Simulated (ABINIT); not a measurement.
A self-consistent single point of CaHg (P4mm, 2 atoms in the cell) with ABINIT.

Level of theory: PBEsol, PAW (JTH v2.0 PBE PAW, files made for PBE) (plane waves; ABINIT 10.0.3).

```yaml
crystal:
  lattice:
    - [3.77342, 0.00000, 0.00000]
    - [0.00000, 3.77342, 0.00000]
    - [0.00000, 0.00000, 3.77342]
  atoms:
    - { symbol: Ca, position: [0.00000, 0.00000, 0.01325] }
    - { symbol: Hg, position: [0.50000, 0.50000, 0.50000] }
```

Reference input (self-consistent single point, DFT, PBEsol, plane waves, PAW (JTH v2.0 PBE PAW, files made for PBE)): pseudos = [Ca.GGA_PBE-JTH.xml, Hg.GGA_PBE-JTH.xml]; ecut = 21 Ha; pawecutdg = 42 Ha; pawxcdev = 0; ixc = -116133; occopt = 7; tsmear = 0.00367493 Ha; ngkpt = 4 4 4; nshiftk = 1; shiftk = 0 0 0; potentials = JTH v2.0 PBE PAW; nband = 16. This run's input differs from it in these lines:

```diff
@@ -21,3 +21,3 @@
 tsmear 0.00367493
-nband 16
+nband 11
 kptopt 1
```

Log, with long lists cut:

```
--- !BeginCycle
solver: {iscf: 17, nstep: 50, nline: 4, wfoptalg: 10, }
tolerances: {tolvrs: 1.00E-10, }
...

     iter   Etot(hartree)      deltaE(h)  residm     nres2
 ETOT  1  -79.134586096216    -7.913E+01 1.100E-01 7.638E+00
 ETOT  2  -79.311633961288    -1.770E-01 4.798E-03 5.964E+00
 ETOT  3  -79.277378314206     3.426E-02 4.720E-04 1.261E+00
 ETOT  4  -79.272774619733     4.604E-03 5.218E-04 1.222E-01
 ETOT  5  -79.272958825955    -1.842E-04 8.126E-05 5.505E-02
   [... 41 lines left out ...]
 ETOT 47  -79.273034474829     1.258E-07 2.771E-08 8.281E-05
 ETOT 48  -79.273034531600    -5.677E-08 7.377E-08 1.023E-04
 ETOT 49  -79.273034379990     1.516E-07 3.229E-08 8.057E-05
 ETOT 50  -79.273033862704     5.173E-07 4.250E-08 2.349E-05

 Cartesian components of stress tensor (hartree/bohr^3)
  sigma(1 1)=  1.63847322E-05  sigma(3 2)=  0.00000000E+00
  sigma(2 2)=  1.63847322E-05  sigma(3 1)=  0.00000000E+00
  sigma(3 3)= -2.28568480E-05  sigma(2 1)=  0.00000000E+00
 scprqt:  WARNING -
  nstep=   50 was not enough SCF cycles to converge;
  density residual=  2.349E-05 exceeds tolvrs=  1.000E-10

 ----iterations are completed or convergence reached----

 reduced coordinates (array xred) for    2 atoms
       0.000000000000      0.000000000000      0.013250999995
       0.500000000000      0.500000000000      0.500000000000
   [... lines left out ...]
 Fermi (or HOMO) energy (hartree) =   0.27056   Average Vxc (hartree)=  -0.35183
 Fermi (or HOMO) energy (eV) =   7.36243   Average Vxc (eV)=  -9.57377
   [... lines left out ...]
 Eigenvalues (   eV  ) for nkpt=  18  k points:
 prteigrs : prtvol=0 or 1, do not print more k-points.

--- !EnergyTerms
kinetic             :  2.03673095641012E+01
hartree             :  1.59257663986838E+01
xc                  : -7.75463082934075E+00
Ewald energy        : -6.20326569615067E+01
psp_core            :  3.57974608810631E+00
local_psp           : -5.26927659788116E+01
internal            : -7.92723291489861E+01
'-kT*entropy'       : -1.10325634318019E-16
total_energy        : -7.92723291489861E+01
total_energy_eV     : -2.15710977794933E+03
...

-Cartesian components of stress tensor (GPa)         [Pressure= -9.7213E-02 GPa]
- sigma(1 1)=  4.82055384E-01  sigma(3 2)=  0.00000000E+00
- sigma(2 2)=  4.82055384E-01  sigma(3 1)=  0.00000000E+00
- sigma(3 3)= -6.72471572E-01  sigma(2 1)=  0.00000000E+00

 Calculation completed.
```

The run ended unconverged after 50 iterations. Its 11 bands just hold the 22 valence electrons, so every band is forced full at every k-point, though CaHg is a metal and needs partly filled and empty bands. The printed energy, Fermi level and stress are therefore not those of its ground state. With 16 bands the same cell converged in 18 iterations, at a lower energy (-2157.57 eV against -2157.13 eV) and with the Fermi level at 5.25 eV. 

The starting cell comes from a database of computed structures (which also holds hypothetical and non-ambient phases and stackings), without a prior relaxation at this level. Its lattice was rescaled by up to half a per cent. One atom was moved a little off its site on purpose. The potentials were made for another functional than the one used.

Cost on one core of a shared machine: roughly 60 s.
